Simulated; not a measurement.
Starting geometry of a relaxation of a model of amorphous Ge28Se28C3, as a machine-learned potential (CHGNet) left it. It is a model cell: composition and starting density were chosen by hand, and all elements were melted together.

```xyz
59
Lattice="11.3289 0.0000 0.0000 0.0000 11.3289 0.0000 0.0000 0.0000 11.3289" Properties=species:S:1:pos:R:3 pbc="T T T"
Ge     3.4321     4.4122    10.3492
Ge     8.1731    11.0208     9.0546
Ge     9.6473     7.7208     7.3775
Ge     2.7546     9.7680     9.9136
Ge     4.2122     5.3093     6.0354
Ge    11.1814    10.2858    10.2209
Ge     9.2369     3.5220     3.6106
Ge     8.9116     3.1583     7.6390
Ge     4.5674     1.4275     3.8529
Ge     5.6749     8.2699     0.3186
Ge     4.3799     6.7783     4.0963
Ge     0.9229     2.1509     3.5620
Ge     1.6810     6.3598     8.2471
Ge     8.3612     5.6300     4.3934
Ge     3.6353     9.5944     5.9574
Ge     4.5736     6.2326     1.6800
Ge     1.1653     5.3780     1.3358
Ge     1.8218     0.5006     1.0180
Ge     5.9396     3.6299     5.2847
Ge     6.6464     5.0122    10.5653
Ge     1.7447     1.5105     9.0568
Ge    10.0622    11.1948     2.4146
Ge     5.9665     8.5769     4.4160
Ge    10.0131     8.4677     3.8069
Ge     2.6695     9.8622     2.2808
Ge     7.7278    11.1759     5.4203
Ge    10.2307     2.1616     0.6979
Ge     5.5411     1.1022    10.8847
Se    10.3706    10.5870     4.9135
Se     9.9901     4.8077     1.5820
Se     8.5271     3.5515    10.0316
Se     2.3961     0.7591     4.9448
Se     7.4774     1.8679     3.4844
Se     5.1239    10.0495     9.6751
Se     4.2499     2.4636     9.0110
Se     7.8267     7.7062     2.9230
Se     1.0468     3.4133    10.4654
Se     7.4487     5.1578     6.6914
Se     1.9946     4.6041     6.6038
Se     4.7618     6.5549     8.2501
Se     7.5879     7.2583    10.5326
Se     7.0043     1.3423     7.3801
Se     5.2028    10.3694     2.7536
Se     2.7008     8.0978     0.3341
Se     8.1802     0.2225     0.1636
Se    10.6678     6.5784     5.1881
Se    10.8321     6.4825     9.1625
Se     3.7369     1.9462     1.3592
Se    10.4114     0.3997     8.3615
Se     6.3165     4.5765     1.6177
Se     7.0862     8.9447     6.5666
Se     2.1140     4.2163     3.3018
Se    10.8618     8.9929     1.5631
Se     2.2868     8.2070     4.2503
Se     1.8308     8.9870     7.7692
Se    10.7457     2.7413     5.3333
C      0.2105     1.1951     1.9719
C      3.2680     5.9752     9.2533
C      1.6100    11.3162    10.4368
```

Level of theory: PBE-D3(BJ), scalar-relativistic without spin-orbit coupling, PAW (unnamed code default set, large-core Se) (plane waves to 420 eV). Sampling: one k-point at (1/4, 1/4, 1/4); Fermi-Dirac width 0.05 eV; no spin polarisation. The cell may change its volume and shape.

Cut-offs for bonds: Ge-Ge 2.85 Å, Ge-Se 2.86 Å, Ge-C 2.34 Å, Se-Se 2.76 Å, Se-C 2.35 Å, C-C 1.82 Å.

**Question.** What does the relaxation do?

**Answer.** The energy falls by 118 meV/atom in 46 steps, and the largest force component goes from 1.12 to 0.020 eV/Å. The calculation finished and met its thresholds. The volume changes by -2.4 %, to 1418.7 Å³ (the energy change holds a step of up to some meV/atom where a fresh plane-wave basis is taken at the new cell). Stress components of up to 0.0 GPa stay. Mean coordination at one set of cut-offs (metal atoms count anions alone where O, N, F or Cl are present): Ge 3.25 to 3.43, Se 2.43 to 2.64, C 3.67 to 4.00.

**Question.** Which 12 atoms move most, and how (Å, apart from the cell's own change and a common shift)?

**Answer.** 
| atom | dx | dy | dz |
|---|---|---|---|
| Se42 | 0.49 | 0.92 | -1.16 |
| Ge2 | -0.44 | 1.46 | 0.13 |
| Se33 | 1.09 | -0.18 | -0.95 |
| Ge10 | 1.11 | 0.76 | -0.25 |
| Ge8 | 0.74 | 1.00 | 0.48 |
| Ge15 | 0.45 | -0.43 | 0.87 |
| Ge3 | -0.63 | 0.00 | 0.73 |
| Ge28 | 0.10 | 0.88 | 0.36 |
| Se34 | -0.56 | 0.57 | -0.52 |
| Ge26 | -0.28 | 0.48 | -0.76 |
| Se45 | 0.50 | -0.64 | -0.15 |
| Ge19 | -0.35 | -0.44 | -0.58 |
